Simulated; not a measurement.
We consider cubic perovskite CsSnI3 (cubic high-temperature phase), described by Hartree–Fock (PAW).

Run with plane-wave cutoff 460 eV, 4×4×4 k mesh, Fermi–Dirac smearing 0.01 eV, scalar-relativistic PAW data made under PBE.

Energies at three volumes about the minimum:

```json
[
 {"V (Å³/atom)": "55.462", "E − E_lowest (meV/atom)": "0.96"},
 {"V (Å³/atom)": "56.605", "E − E_lowest (meV/atom)": "0.00"},
 {"V (Å³/atom)": "58.021", "E − E_lowest (meV/atom)": "1.38"}
]
```

Q: Fit a parabola by hand: where is the minimum, what lattice constant follows, and what is the bulk modulus?

A: Slopes: (0.00 − 0.96)/(56.605 − 55.462) = -0.840 and (1.38 − 0.00)/(58.021 − 56.605) = 0.975 meV/Å³. Curvature E″ = 2 × (0.975 − (-0.840))/(58.021 − 55.462) = 1.419 meV/Å⁶. From the middle of the first interval, the slope vanishes at V0 = 56.0335 − (-0.840)/1.419 = 56.625 Å³/atom. B = V0 E″ = 56.625 × 1.419 meV/Å³ × 0.1602 GPa per meV/Å³ = 12.9 GPa. With 5 atoms in the cube, a = (5 × 56.625)^(1/3) = 6.566 Å. The full Birch–Murnaghan fit to all volumes gives V0 = 56.599 Å³/atom and B0 = 12.9 GPa.

Note: the cell is over a tenth larger in volume than the published one, as expected of Hartree–Fock, which leaves out correlation and with it the dispersion attraction; the relaxation could not lower the start's symmetry, so the cell can be a saddle point above a distorted one.
